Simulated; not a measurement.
InP (I-4m2), the program with PBEsol with spin-orbit coupling, rigid bands: Condition of this run: uniaxial stress zz = 1 GPa (compression positive) (the target of the relaxation). band gap 0.51 eV, N_c = 3.06e17 cm⁻³ and N_v = 6.96e18 cm⁻³ at 300 K, conductivity masses along x (a = (0.00, 2.96, 2.89) Å; b = (2.96, 0.00, 2.89) Å; c = (2.96, 2.96, 0.00) Å) of 0.0606 mₑ (electrons) and 0.476 mₑ (holes). Take k_BT = 0.02585 eV.

A film of it is 8 nm thick, with its normal along the direction named. Estimate the confinement energies in an infinite well.

ħ²π²/(2m t²) = 0.376 eV·nm²/(m/mₑ × t²) gives 97.0 meV for electrons and 12.3 meV for holes, so the gap would widen to about 0.62 eV. Finite barriers and nonparabolic bands lower this, and with several valleys or bands the heaviest mass along the normal sets the lowest level, not this average.

Find the intrinsic carrier density and the intrinsic Fermi level.

n_i = √(N_c N_v) exp(−E_g/2k_BT) = 1.46e18 × exp(−9.86) = 7.6e13 cm⁻³. The level lies (k_BT/2) ln(N_v/N_c) = 40 meV from mid-gap (positive towards the conduction band). Each 0.1 eV added to the gap lowers n_i by a factor of 6.9.

What thermal injection velocity √(2k_BT/πm) limits a ballistic channel along the direction named?

2.19e7 cm/s for electrons and 7.80e6 cm/s for holes, a ratio of √(m_h/m_e) = 2.80, for dilute carriers.

Rigid, parabolic bands with the computed gap; masses take one relaxation time for all states.
